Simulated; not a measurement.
A 96-atom cell of Ba on the Zr site in polar orthorhombic ZrO2, charge −1, off equilibrium (a step of a relaxation). These are PBE, PAW (plane waves to 420 eV) values and carry that method's errors. 2×2×2 shifted k-points, spin-polarised from a moment of 1 μB. The relaxation began from the geometry relaxed at the charge before, with small random moves.

```
96
Lattice="10.648 0.000 0.000 0.000 10.196 0.000 0.000 0.000 10.256" Properties=species:S:1:pos:R:3 pbc="T T T"
Ba     0.011     1.185     1.354
Zr     2.504     1.358     3.939
Zr     2.804     3.712     1.301
Zr     5.131     3.747     3.873
O      0.777     0.323     3.623
O      1.385     2.898    -0.057
O      1.491     2.807     2.702
O      2.154     0.241     0.454
O      3.385     4.789     3.171
O      3.915     2.334     0.043
O      4.107     2.366     2.610
O      4.591     4.751     0.580
Zr     0.176     1.354     6.430
Zr     2.523     1.366     8.992
Zr     2.814     3.735     6.458
Zr     5.153     3.723     9.021
O      0.701     0.332     8.338
O      1.216     2.770     5.203
O      1.427     2.712     7.704
O      2.035     0.417     5.911
O      3.359     4.737     8.296
O      3.894     2.378     5.196
O      4.116     2.366     7.742
O      4.598     4.768     5.722
Zr     0.168     6.479     1.339
Zr     2.493     6.471     3.877
Zr     2.858     8.807     1.301
Zr     5.138     8.856     3.878
O      0.704     5.496     3.198
O      1.222     7.792     0.001
O      1.433     7.885     2.608
O      1.972     5.486     0.655
O      3.395     9.870     3.138
O      3.907     7.439     0.029
O      4.104     7.454     2.611
O      4.716     9.792     0.613
Zr     0.184     6.431     6.442
Zr     2.498     6.433     9.039
Zr     2.852     8.853     6.472
Zr     5.166     8.839     9.009
O      0.716     5.436     8.279
O      1.221     7.832     5.194
O      1.468     7.800     7.721
O      1.954     5.439     5.722
O      3.432     9.837     8.272
O      3.877     7.477     5.172
O      4.114     7.451     7.738
O      4.624     9.869     5.689
Zr     5.474     1.354     1.320
Zr     7.801     1.398     3.871
Zr     8.113     3.774     1.338
Zr    10.492     3.767     3.901
O      6.068     0.338     3.157
O      6.488     2.713     0.048
O      6.707     2.747     2.599
O      7.338     0.365     0.613
O      8.709     4.862     3.149
O      9.035     2.560    -0.058
O      9.258     2.533     2.738
O      9.964     4.777     0.614
Zr     5.495     1.362     6.439
Zr     7.816     1.363     8.997
Zr     8.165     3.730     6.452
Zr    10.505     3.729     9.027
O      6.049     0.343     8.265
O      6.538     2.748     5.172
O      6.778     2.731     7.735
O      7.274     0.354     5.709
O      8.714     4.775     8.242
O      9.219     2.347     5.213
O      9.453     2.354     7.738
O      9.932     4.756     5.715
Zr     5.462     6.436     1.314
Zr     7.802     6.466     3.906
Zr     8.055     8.778     1.349
Zr    10.454     8.814     3.952
O      6.035     5.422     3.127
O      6.549     7.817     0.055
O      6.722     7.819     2.640
O      7.235     5.437     0.550
O      8.743     9.924     3.099
O      9.185     7.308     0.059
O      9.380     7.494     2.615
O      9.833     9.405     0.467
Zr     5.473     6.453     6.439
Zr     7.794     6.424     8.971
Zr     8.126     8.860     6.462
Zr    10.522     8.784     8.876
O      6.025     5.423     8.271
O      6.522     7.840     5.188
O      6.757     7.822     7.747
O      7.265     5.435     5.726
O      8.695     9.845     8.267
O      9.187     7.464     5.184
O      9.418     7.435     7.711
O      9.937     9.791     5.818
```

Which atoms (counted from 1) feel the largest forces, and how much energy is released by the end of this relaxation?


```csv
atom,Fx,Fy,Fz,size (eV/Å)
O84,0.01,-0.45,-0.07,0.45
Ba1,0.23,0.05,-0.18,0.30
O59,-0.13,0.17,0.13,0.25
O82,0.04,0.21,0.11,0.24
```
Relaxation lowers the energy by 0.065 eV.
